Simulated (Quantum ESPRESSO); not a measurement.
A user runs Quantum ESPRESSO on CdI₂ (P-3m1, 15 atoms in the cell) and asks whether the run is sound. The aim is a self-consistent single point with DFT, PBE, plane waves, GBRV 1.5 ultrasoft (PBE) pseudopotentials.

Cell that was meant: a = 4.2465 Å, b = 4.2465 Å, c = 36.0091 Å, α = 90.00°, β = 90.00°, γ = 120.00°.

Part of the input:

```fortran
  nbnd = 71,
/
&electrons
  conv_thr = 1.0d-1,
  mixing_beta = 0.3,
/
ATOMIC_SPECIES
```

Log, with long lists cut:

```
     Message from routine setup:
     using ibrav=0 with symmetry is DISCOURAGED, use correct ibrav instead
     G-vector sticks info
   [... lines left out ...]
        k(    3) = (   0.0000000   0.4618802   0.0000000), wk =   0.4800000
        k(    4) = (   0.2000000   0.3464102   0.0000000), wk =   0.4800000
        k(    5) = (   0.2000000   0.5773503   0.0000000), wk =   0.4800000

     Dense  grid:   181123 G-vectors     FFT dimensions: (  40,  40, 320)

     Smooth grid:   129411 G-vectors     FFT dimensions: (  36,  36, 288)

     Initial potential from superposition of free atoms

     starting charge     127.4987, renormalised to     130.0000

     negative rho (up, down):  1.076E-01 0.000E+00
     Self-consistent Calculation

     iteration #  1     ecut=    40.00 Ry     beta= 0.30

     Threshold (ethr) on eigenvalues was too large:
     Diagonalizing with lowered threshold

     negative rho (up, down):  1.069E-01 0.000E+00

     total energy              =   -1230.75328165 Ry
     estimated scf accuracy    <       0.13437306 Ry

     iteration #  2     ecut=    40.00 Ry     beta= 0.30

     negative rho (up, down):  1.070E-01 0.000E+00
     End of self-consistent calculation

     highest occupied, lowest unoccupied level (ev):     3.5219    6.0826

!    total energy              =   -1230.75510197 Ry
     estimated scf accuracy    <       0.03348589 Ry

     convergence has been achieved in   2 iterations

     negative rho (up, down):  1.070E-01 0.000E+00

     Forces acting on atoms (cartesian axes, Ry/au):

     atom    1 type  1   force =    -0.00000000   -0.00000000   -0.00030394
     atom    2 type  1   force =     0.00000000    0.00000000    0.00030394
     atom    3 type  1   force =     0.00000000    0.00000000   -0.00187129
     atom    4 type  1   force =     0.00000000    0.00000000    0.00187129
     atom    5 type  1   force =     0.00000000    0.00000000    0.00000000
   [... lines left out ...]
     Total force =     0.014341     Total SCF correction =     0.154431
   [... lines left out ...]

     negative rho (up, down):  1.070E-01 0.000E+00
          total   stress  (Ry/bohr**3)                   (kbar)     P=      -66.06
  -0.00045723   0.00000000   0.00000000          -67.26        0.00        0.00
   0.00000000  -0.00045723   0.00000000            0.00      -67.26        0.00
   0.00000000   0.00000000  -0.00043275            0.00        0.00      -63.66

   JOB DONE.
```

Is this run sound? If not, what is wrong?

The run is not sound. The fault is a convergence threshold that is too loose. A loop that stops early leaves an energy error of second order in the density error, but errors of first order in forces and stress. To fix it, tighten the threshold. The run converged in 2 iterations without an error; against the sound input the free energy goes up by 7.3 meV/atom, the pressure goes from 1.67 to -6.61 GPa, the largest force goes from 0.244 to 0.122 eV/Å and the gap on the mesh goes from 2.513 to 2.561 eV. The full log also holds: “SCF correction compared to forces is large: reduce conv_thr to get better values”.

The sound input it was made from differs as follows (other fixes are possible):
```diff
-  conv_thr = 1.0d-1,
+  conv_thr = 1.0d-10,
```

With that input, the run converged in 14 iterations: free energy E − TS -16745.3855 eV; top of the valence band (on the code's own zero) 3.55 eV; gap on the k-point mesh 2.51 eV; pressure 1.67 GPa; largest force (vector length) 0.244 eV/Å (DFT, PBE, plane waves, GBRV 1.5 ultrasoft (PBE) pseudopotentials).

On the sound input: the starting cell comes from a database of computed structures (which also holds hypothetical and non-ambient phases and stackings), without a prior relaxation at this level. Its lattice was rescaled by a random factor within 2.5 % of one. Spin-orbit coupling is off.
